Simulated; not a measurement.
An input (PBE (plane waves to 420 eV, PAW, no spin-orbit coupling)):

Input:
```yaml
crystal:
  lattice:
    - [4.8953956361, 0, 0]
    - [0, 4.8953956361, 0]
    - [2.4476978181, -2.4476978181, 3.5675338014]
  atoms:
    - { symbol: Ba, position: [0, 0, 0] }
    - { symbol: Te, position: [0.5, 0.5, 0] }
basis: { ecutwfc: 420, ecutrho_ratio: 4, xc_grid: 2, fft_grid_basis: typed }
kpoints: { mp_grid: { grid: [8, 8, 8] } }
hamiltonian:
  xc: pbe
  dispersion: none
  pseudopotentials: { kind: paw }
scf: { occupations: { method: fermi_dirac, width: 0.05 } }
relax: { f_tol: 0.005, max_steps: 50, cell: { stress_tol: 0.01, fix: [a, b, gamma] } }
output: { forces: true, stress: true }
checkpoint: { write: state.ck, write_every: 1000 }
```

Question: Which symmetry and how many k-points will the program report, and about how many plane waves at Γ?

Answer: Space group I4/mmm (ITA 139) with 16 operations, k-points 59 of 512, and 1663 plane waves at Γ.

Question: And the final pressure?

Answer: 1.13 GPa (compression positive).

The cells carry an imposed strain or load. Whether these cells are dynamically stable was not tested. The cell was made from BaTe in the rock salt structure (space group Fm-3m, No. 225) by this change: biaxial strain −2.00 %, plane normal [001], relaxed out of plane.
